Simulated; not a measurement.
# A computed series for Na2Te: response to strain

Base system: Na$_{2}$Te in the anti-fluorite structure (space group Fm-3m, No. 225; a = 7.2460 Å). Axes: x, y, z lie along the cube axes.

Strains are applied to the cell and any free atomic positions relax; under biaxial strain the out-of-plane vector relaxes too.

Method: DFT with PBEsol, PAW potentials and a 420 eV plane-wave cutoff, no spin-orbit coupling.

Notes on the quantities. in-plane stress: mean in-plane stress (compression positive).

```json
[
 {"variant": "biaxial strain −3.00 %, plane normal [001], relaxed out of plane", "ratio −ε⊥/ε∥": "0.81", "in-plane stress": "+1.2 GPa"},
 {"variant": "biaxial strain −2.50 %, plane normal [001], relaxed out of plane", "ratio −ε⊥/ε∥": "0.80", "in-plane stress": "+1.0 GPa"},
 {"variant": "biaxial strain −2.00 %, plane normal [001], relaxed out of plane", "ratio −ε⊥/ε∥": "0.80", "in-plane stress": "+0.8 GPa"},
 {"variant": "biaxial strain −1.00 %, plane normal [001], relaxed out of plane", "ratio −ε⊥/ε∥": "0.80", "in-plane stress": "+0.4 GPa"},
 {"variant": "biaxial strain −0.50 %, plane normal [001], relaxed out of plane", "ratio −ε⊥/ε∥": "–", "in-plane stress": "+0.2 GPa"},
 {"variant": "biaxial strain +0.50 %, plane normal [001], relaxed out of plane", "ratio −ε⊥/ε∥": "–", "in-plane stress": "-0.2 GPa"},
 {"variant": "biaxial strain +2.00 %, plane normal [001], relaxed out of plane", "ratio −ε⊥/ε∥": "0.73", "in-plane stress": "-0.7 GPa"},
 {"variant": "biaxial strain +2.50 %, plane normal [001], relaxed out of plane", "ratio −ε⊥/ε∥": "0.73", "in-plane stress": "-0.9 GPa"},
 {"variant": "biaxial strain +3.00 %, plane normal [001], relaxed out of plane", "ratio −ε⊥/ε∥": "0.72", "in-plane stress": "-1.1 GPa"}
]
```

No phonon test of stability was made.
